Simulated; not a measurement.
This concerns the formation energy of Si3N4 (Cmcm) from the elements. Reaction: 3 Si (diamond) + 2 N2 (gas) → Si3N4 (Cmcm). The sign is products less reactants. The value is per atom of the solid.

Si3N4 (Cmcm), 14 atoms in the cell; this is a structure built by hand that this text hasn't matched to a measured one, k-point mesh 12×12×4 on the run's own vectors.
```
N4Si3
1.0
   -2.66995     0.00000     0.00000
    1.33497    -4.46417     0.00000
    0.00000     0.00000     9.20549
Si N
6 8
Direct
  0.61620   0.23240   0.75000
  0.38380   0.76760   0.25000
  0.12879   0.25758   0.06995
  0.87121   0.74242   0.93005
  0.87121   0.74242   0.56995
  0.12879   0.25758   0.43005
  0.77363   0.54727   0.38495
  0.22637   0.45273   0.61505
  0.22637   0.45273   0.88495
  0.77363   0.54727   0.11505
  0.02847   0.05694   0.25000
  0.97153   0.94306   0.75000
  0.50000   0.00000   0.00000
  0.50000   0.00000   0.50000
```

Si (diamond, Fd-3m), 2 atoms in the cell, k-point mesh 10×10×10 on the run's own vectors. Conventional cell: a = b = c = 5.470 Å, α = β = γ = 90.00°.

An isolated N2 molecule (singlet) in a box of 11 × 11 × 13 Å.

All numbers come from an electronic-structure code, plane waves with PAW, the program's default PAW set, cutoff 420 eV. The structures are at rest with PBE; other levels are single points on them. HSE06 runs on coarser k-point meshes, mended by the PBE difference between the two meshes. Neutral cells; Fermi-Dirac smearing of at most 0.05 eV in the solids, energies taken to zero width. The lattices are those relaxed with PBE, so at other levels the solids can be strained, which adds to the spread. A dispersion term (D3(BJ), or D4 for r2SCAN) was computed beside these levels and is taken off wherever the name lacks it. No zero-point or thermal terms. Cells are local rest points, mostly with their start's symmetry.

Problem. Give the value at the level PBE.

Solution. -0.41 eV/atom, for 3 Si (diamond) + 2 N2 (gas) → Si3N4 (Cmcm).

Problem. What do the other levels give, and how wide is the spread?

Solution. 
```tsv
Functional	value (eV/atom)	less PBE
HSE06	-0.50	-0.09
```

The levels shown span 0.09 eV/atom, from HSE06 (-0.50) to PBE (-0.41).
